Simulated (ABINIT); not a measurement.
A self-consistent single point of BP (Imm2, 2 atoms in the cell) with ABINIT.

Computed with PBE, norm-conserving pseudopotentials (PseudoDojo nc-sr-05 PBE standard) (plane waves; ABINIT 10.0.3).

The change in words: 1 x 1 x 1 supercell, one P atom moved by 0.02 angstrom along z. Reference geometry:
```
CELL_PARAMETERS angstrom
      0.00000     2.28135     2.28135
      2.28135     0.00000     2.28135
      2.28135     2.28135     0.00000
ATOMIC_POSITIONS crystal
  B  0.00000 0.00000 0.00000
  P  0.25000 0.25000 0.25000
```

Reference input (self-consistent single point, DFT, PBE, plane waves, norm-conserving pseudopotentials (PseudoDojo nc-sr-05 PBE standard)): pseudos = [B.upf, P.upf]; ecut = 1034 eV; ixc = 11; occopt = 3; tsmear = 0.05 eV; ngkpt = 9 9 9; nshiftk = 1; shiftk = 0 0 0; potentials = PseudoDojo nc-sr-05 PBE standard; nband = 9; kptopt = 1; nstep = 100. This run's input differs from it in these lines:

```diff
@@ -14,3 +14,3 @@
          0.0000000000    0.0000000000    0.0000000000
-         0.2500000000    0.2500000000    0.2500000000
+         0.2543830000    0.2543830000    0.2456170000
 ecut 1034 eV
```

The program printed (abridged):

```
--- !BeginCycle
solver: {iscf: 7, nstep: 100, nline: 4, wfoptalg: 0, }
tolerances: {tolvrs: 1.00E-12, }
...

     iter   Etot(hartree)      deltaE(h)  residm     vres2
 ETOT  1  -9.8683451833105    -9.868E+00 5.898E-02 1.241E+02
 ETOT  2  -9.8921278939634    -2.378E-02 6.836E-03 2.590E+01
 ETOT  3  -9.8966368513622    -4.509E-03 3.231E-03 1.591E-01
 ETOT  4  -9.8966572982605    -2.045E-05 2.349E-03 3.324E-03
 ETOT  5  -9.8966574876234    -1.894E-07 4.643E-04 6.695E-05
 ETOT  6  -9.8966574906224    -2.999E-09 7.017E-04 7.468E-07
 ETOT  7  -9.8966574906591    -3.676E-11 1.348E-04 2.260E-08
 ETOT  8  -9.8966574906600    -9.130E-13 1.856E-04 5.425E-10
 ETOT  9  -9.8966574906600     2.309E-14 3.739E-05 3.312E-12
 ETOT 10  -9.8966574906601    -7.816E-14 6.114E-05 4.390E-14
 At SCF step   10       vres2   =  4.39E-14 < tolvrs=  1.00E-12 =>converged.

 Cartesian components of stress tensor (hartree/bohr^3)
  sigma(1 1)=  5.32017241E-05  sigma(3 2)=  0.00000000E+00
  sigma(2 2)=  5.32017241E-05  sigma(3 1)=  0.00000000E+00
  sigma(3 3)=  5.46398441E-05  sigma(2 1)=  3.04562650E-05

 ----iterations are completed or convergence reached----

 reduced coordinates (array xred) for    2 atoms
       0.000000000000      0.000000000000      0.000000000000
       0.254383000000      0.254383000000      0.245617000000
 cartesian forces (eV/Angstrom) at end:
    1     -0.00000000000000    -0.00000000000000     0.36945388131970
    2     -0.00000000000000    -0.00000000000000    -0.36945388131970
 frms,max,avg= 2.1330430E-01 3.6945388E-01   0.000E+00  0.000E+00  4.391E-07 e/A
   [... lines left out ...]
 Fermi (or HOMO) energy (eV) =   7.75307   Average Vxc (eV)= -10.80339
   [... lines left out ...]
total_energy        : -9.89665749066009E+00
total_energy_eV     : -2.69301745909296E+02
band_energy         :  1.90538812098681E-01
...

-Cartesian components of stress tensor (GPa)         [Pressure= -1.5794E+00 GPa]
- sigma(1 1)=  1.56524850E+00  sigma(3 2)=  0.00000000E+00
- sigma(2 2)=  1.56524850E+00  sigma(3 1)=  0.00000000E+00
- sigma(3 3)=  1.60755944E+00  sigma(2 1)=  8.96054100E-01

 Calculation completed.
```

The run converged in 10 iterations. Against the reference run the free energy goes up by 1.8 meV/atom, the pressure moves little (-1.61 to -1.58 GPa), the largest force goes from 0.000 to 0.369 eV/Å and the gap on the mesh goes from 1.294 to 1.135 eV.

The starting cell has typed, rounded lattice constants, without a prior relaxation at this level. Its lattice was rescaled by up to half a per cent. For this run, on top of that: 1 x 1 x 1 supercell, one P atom moved by 0.02 angstrom along z.

Cost on one core of a shared machine: roughly 80 s.
